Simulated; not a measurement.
Start from MgS in the rock salt structure (space group Fm-3m, No. 225).

```
MgS
1.0
    0.00000     2.61485     2.61485
    2.61485     0.00000     2.61485
    2.61485     2.61485     0.00000
S Mg
1 1
Direct
  0.00000   0.00000   0.00000
  0.50000   0.50000   0.50000
```

Cartesian axes are those of the cell as printed.

All numbers come from PBE, PAW, 420 eV (scalar-relativistic without spin-orbit coupling).

Strains are applied to the cell and any free atomic positions relax; under biaxial strain the out-of-plane vector relaxes too.

One change was made to it. Results:

```json
[
 {"quantity": "energy relative to the base (free energy F)", "base": "0 meV/atom", "after": "+83 meV/atom"},
 {"quantity": "band gap", "base": "2.76 eV", "after": "3.03 eV"}
]
```

Q: Name the change that was made.
A) biaxial strain −1.39 %, plane normal [110], relaxed out of plane
B) tensor shear ε_xy = −1.11 %
C) isotropic strain −4.40 %

A: C, isotropic strain −4.40 %. For comparison, the band gap in the other runs: biaxial strain −1.39 %, plane normal [110], relaxed out of plane gives 2.63 eV; tensor shear ε_xy = −1.11 % gives 2.64 eV.

No phonon test of stability was made.
